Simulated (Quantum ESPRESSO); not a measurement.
Quick settings and what they miss: MoC (P1, 8 atoms in the cell)

Self-consistent single point.

```yaml
crystal:
  lattice:
    - [2.99297, 0.00000, 0.00000]
    - [-1.49649, 2.59199, 0.00000]
    - [0.00000, 0.00000, 10.93028]
  atoms:
    - { symbol: Mo, position: [0.61508, 0.26407, 0.87780] }
    - { symbol: Mo, position: [0.31571, 0.67932, 0.11639] }
    - { symbol: Mo, position: [0.33129, 0.66146, 0.38262] }
    - { symbol: Mo, position: [0.63711, 0.31157, 0.61454] }
    - { symbol: C, position: [0.03295, 0.02563, 0.99982] }
    - { symbol: C, position: [0.02886, 0.01994, 0.50111] }
    - { symbol: C, position: [0.69640, 0.34707, 0.25505] }
    - { symbol: C, position: [0.34260, 0.69095, 0.75266] }
```

Computed with PBEsol, GBRV 1.5 ultrasoft (PBESOL) pseudopotentials (plane waves; Quantum ESPRESSO).

Base settings: ecutwfc = 40 Ry; ecutrho = 320 Ry; occupations = smearing; smearing = marzari-vanderbilt; degauss = 0.0147 Ry; potentials = {Mo: mo_pbesol_v1.uspp.F.UPF, C: c_pbesol_v1.2.uspp.F.UPF}; K_POINTS = automatic 7 7 2 0 0 0; conv_thr = 1e-10 Ry.

Tight run (finer mesh or higher cutoff; not a proven limit): ecutwfc: 40 Ry → 56 Ry; ecutrho: 320 Ry → 448 Ry; conv_thr: 1e-10 Ry → 7.3e-11 Ry; K_POINTS: automatic 7 7 2 0 0 0 → automatic 10 10 3 0 0 0. It gave Fermi level (on the code's own zero) 19.56 eV; pressure -7.92 GPa; largest force (vector length) 1.875 eV/Å.

Quick runs, as changes from the base:
- A: the base itself
- B: smearing: marzari-vanderbilt → methfessel-paxton; degauss: 0.0147 Ry → 0.0099958 Ry; K_POINTS: automatic 7 7 2 0 0 0 → automatic 4 4 4 0 0 0
- C: ecutwfc: 40 Ry → 24 Ry; ecutrho: 320 Ry → 192 Ry; smearing: marzari-vanderbilt → gaussian; degauss: 0.0147 Ry → 0.0099958 Ry; conv_thr: 1e-10 Ry → 7.3e-05 Ry; K_POINTS: automatic 7 7 2 0 0 0 → automatic 6 6 6 0 0 0
- D: ecutwfc: 40 Ry → 24 Ry; ecutrho: 320 Ry → 192 Ry; smearing: marzari-vanderbilt → fermi-dirac; degauss: 0.0147 Ry → 0.019992 Ry; K_POINTS: automatic 7 7 2 0 0 0 → automatic 3 3 3 0 0 0
- E: ecutwfc: 40 Ry → 20 Ry; ecutrho: 320 Ry → 160 Ry; smearing: marzari-vanderbilt → fermi-dirac; degauss: 0.0147 Ry → 0.0099958 Ry; conv_thr: 1e-10 Ry → 7.3e-06 Ry; pseudopotentials: {Mo: mo_pbesol_v1.uspp.F.UPF, C: c_pbesol_v1.2.uspp.F.UPF} → {Mo: mo_lda_v1.uspp.F.UPF, C: c_lda_v1.2.uspp.F.UPF}; K_POINTS: automatic 7 7 2 0 0 0 → automatic 4 4 4 0 0 0 [LDA (PZ)]
- F: ecutwfc: 40 Ry → 32 Ry; ecutrho: 320 Ry → 256 Ry; smearing: marzari-vanderbilt → gaussian; K_POINTS: automatic 7 7 2 0 0 0 → automatic 2 2 2 0 0 0

Energies are extrapolated to zero smearing width, which holds to low order in the width alone (under cold and Methfessel-Paxton smearing the free energy itself is taken).

Dashes: pressure of C, E, not trusted under this conv_thr with d or f elements; energy of E, another energy zero.

† marks runs with another functional, U, potentials or spin treatment: their distance from the tight run is not a convergence error alone.

The count of work is k-points × plane waves × bands × iterations; it is no time. Core times come from one kind of shared machine and are given to one figure; runs under 30 s give none.

The starting cell comes from a database of computed structures (which also holds hypothetical and non-ambient phases and stackings), without a prior relaxation at this level. Its atoms were displaced at random from the sites of space group no. 194. Spin polarisation is off. In the base run, with a pressure of about -8 GPa the cell is away from its equilibrium volume at this level. In the base run, forces exceed 1 eV/Å.

| run | energy less tight (meV/atom) | pressure less tight (GPa) | largest miss in a force vector (eV/Å) | count of work / tight | core time / tight (rough) |
|---|---|---|---|---|---|
| A | 16.2 | -0.12 | 0.144 | 0.21 | 0.2 |
| B | 33.7 | 0.27 | 0.599 | 0.15 | 0.1 |
| C | 116.5 | – | 0.263 | 0.11 | 0.1 |
| D | 232.4 | -0.43 | 0.960 | 0.026 | 0.04 |
| E† | – | – | 0.335 | 0.034 | 0.05 |
| F | 180.4 | 2.85 | 2.151 | 0.024 | 0.04 |

Among the runs at the tight run's level, the energy misses run from 16.2 to 232.4 meV/atom.
